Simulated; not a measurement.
Wurtzite BN (high-pressure phase): band gap by level of theory

No measured value is used here.

```json
[
 {"level (code)": "PBE", "value (eV)": "___", "cell (Å³/atom)": "5.85"},
 {"level (code)": "rVV10", "value (eV)": "5.43 (indirect)", "cell (Å³/atom)": "6.04"},
 {"level (code)": "r²SCAN+rVV10", "value (eV)": "5.69 (indirect)", "cell (Å³/atom)": "5.88"},
 {"level (code)": "G0W0@PBE", "value (eV)": "7.22 (indirect)", "cell (Å³/atom)": "5.91"}
]
```

Q: Fill in the missing entries.

A: 
- PBE, value (eV): 5.22 (indirect)

Computed values are for a static lattice.  G0W0@PBE: the correction to the complete basis was taken at k points off the band edges. The PBE and G0W0@PBE values are at two slightly different published cells; rVV10 at the level's own relaxed cell; r²SCAN+rVV10 at the level's own equilibrium cell. Cutoffs differ between the levels. The program's density-functional and Hartree–Fock values are scalar-relativistic unless marked +SOC, with PAW data made under PBE.
